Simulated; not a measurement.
# SrTiO3, response to strain

Start from SrTiO$_{3}$ in the cubic perovskite structure (space group Pm-3m, No. 221; a = 3.9365 Å). Axes: x, y, z lie along the cube axes.

Strains are applied to the cell and any free atomic positions relax; under biaxial strain the out-of-plane vector relaxes too.

The values are results of PBE (plane waves to 420 eV, PAW, no spin-orbit coupling), earlier PAW set, not measurements.

Notes on the quantities. energy relative to the base: free energy F.

```tsv
case	gap character	energy relative to the base	band gap
base	indirect, R → Γ	0 meV/atom	1.85 eV
biaxial strain +0.79 %, plane normal [001], relaxed out of plane	indirect, A → Γ	+1.6 meV/atom	1.80 eV
isotropic strain −1.14 %	indirect, R → Γ	+7.9 meV/atom	1.91 eV
isotropic strain +0.90 %	indirect, R → Γ	+4.6 meV/atom	1.79 eV
```

Whether these cells are dynamically stable was not tested. All final runs are without spin polarisation. Many cubic perovskites are stable only at high temperature; tilts and polar distortions were not tested. Labels are those of the standard path for the cell's own space group.

The program is a quantum-chemistry and plane-wave code.
